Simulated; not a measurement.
Element substitutions in ZrSe2

Base system: ZrSe2 in the CdI2 type structure (space group P-3m1, No. 164; a = 3.735 Å, c = 6.032 Å; layered, stacked along the Cartesian z axis).

Each row replaces one element on all its sites; cell and atoms are relaxed.

The values are results of PBE-D3(BJ) (PAW, scalar-relativistic without spin-orbit coupling), not measurements.

```
case     shortest interatomic distance   c/a ratio
-------  -----------------------------  ----------
base                           2.684 Å       1.615
Se → As                     (withheld)  (withheld)
Se → O                         2.117 Å       1.410
Se → Pt                        2.677 Å       1.532
Se → Ge                        2.541 Å       1.434
```

Problem. Some entries are withheld; estimate them.

Solution. 
- Se → As, shortest interatomic distance: 2.778 Å
- Se → As, c/a ratio: 1.876

Stability against distortions to lower symmetry was not tested. As relaxed here, ZrAs2, ZrO2, ZrPt2 and ZrGe2 are hypothetical phases, not in the database extracts checked. All final runs are without spin polarisation. All four changed shape markedly on relaxing. In ZrAs2, ZrPt2 and ZrGe2 the gap between the layers closed, so they are no longer layered like the parent, though the space group is the same. In ZrGe2 the shortest distance is Ge–Ge, in the others it is between Zr and the substituted element.
